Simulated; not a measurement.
Start of a relaxation of (ZnSe)15/(CdSe)1 wurtzite (0001) superlattice on CdSe (ZnSe held in this type, which need not be the stable form):

```xyz
32
Lattice="4.3828 0.0000 0.0000 -2.1914 3.7956 0.0000 0.0000 0.0000 50.3520" Properties=species:S:1:pos:R:3 pbc="T T T"
Zn     0.0000     2.5304     0.0000
Se     0.0000     2.5304     2.3450
Zn     2.1914     1.2652     3.1183
Se     2.1914     1.2652     5.4633
Zn     0.0000     2.5304     6.2366
Se     0.0000     2.5304     8.5816
Zn     2.1914     1.2652     9.3549
Se     2.1914     1.2652    11.6999
Zn     0.0000     2.5304    12.4732
Se     0.0000     2.5304    14.8182
Zn     2.1914     1.2652    15.5915
Se     2.1914     1.2652    17.9365
Zn     0.0000     2.5304    18.7098
Se     0.0000     2.5304    21.0548
Zn     2.1914     1.2652    21.8281
Se     2.1914     1.2652    24.1731
Zn     0.0000     2.5304    24.9465
Se     0.0000     2.5304    27.2914
Zn     2.1914     1.2652    28.0648
Se     2.1914     1.2652    30.4097
Zn     0.0000     2.5304    31.1831
Se     0.0000     2.5304    33.5280
Zn     2.1914     1.2652    34.3014
Se     2.1914     1.2652    36.6463
Zn     0.0000     2.5304    37.4197
Se     0.0000     2.5304    39.7646
Zn     2.1914     1.2652    40.5380
Se     2.1914     1.2652    42.8830
Zn     0.0000     2.5304    43.6563
Se     0.0000     2.5304    46.0012
Cd     2.1914     1.2652    46.8885
Se     2.1914     1.2652    49.5787
```

Level of theory: PBE (plane waves to 420 eV, PAW). No spin–orbit coupling. Its k-point mesh 6×6×1, Fermi–Dirac width 0.01 eV.

Held fixed: cell quantities a, b, angles; free forces relaxed under 0.02 eV/Å.

Problem. What does it relax into, and how much energy is released?

Solution. The energy falls by 0.733 eV, and the end has space group P3m1, which the start had and the run cannot lower.

```xyz
32
Lattice="4.3828 0.0000 0.0000 -2.1914 3.7956 0.0000 0.0000 0.0000 51.3109" Properties=species:S:1:pos:R:3 pbc="T T T"
Zn     0.0000     2.5304    -0.0814
Se     0.0000     2.5304     2.4017
Zn     2.1914     1.2652     3.0979
Se     2.1914     1.2652     5.5834
Zn     0.0000     2.5304     6.2813
Se     0.0000     2.5304     8.7662
Zn     2.1914     1.2652     9.4638
Se     2.1914     1.2652    11.9487
Zn     0.0000     2.5304    12.6463
Se     0.0000     2.5304    15.1312
Zn     2.1914     1.2652    15.8288
Se     2.1914     1.2652    18.3137
Zn     0.0000     2.5304    19.0112
Se     0.0000     2.5304    21.4961
Zn     2.1914     1.2652    22.1937
Se     2.1914     1.2652    24.6785
Zn     0.0000     2.5304    25.3762
Se     0.0000     2.5304    27.8611
Zn     2.1914     1.2652    28.5587
Se     2.1914     1.2652    31.0436
Zn     0.0000     2.5304    31.7414
Se     0.0000     2.5304    34.2263
Zn     2.1914     1.2652    34.9242
Se     2.1914     1.2652    37.4091
Zn     0.0000     2.5304    38.1071
Se     0.0000     2.5304    40.5921
Zn     2.1914     1.2652    41.2908
Se     2.1914     1.2652    43.7755
Zn     0.0000     2.5304    44.4661
Se     0.0000     2.5304    46.9453
Cd     2.1914     1.2652    47.8530
Se     2.1914     1.2652    50.5318
```
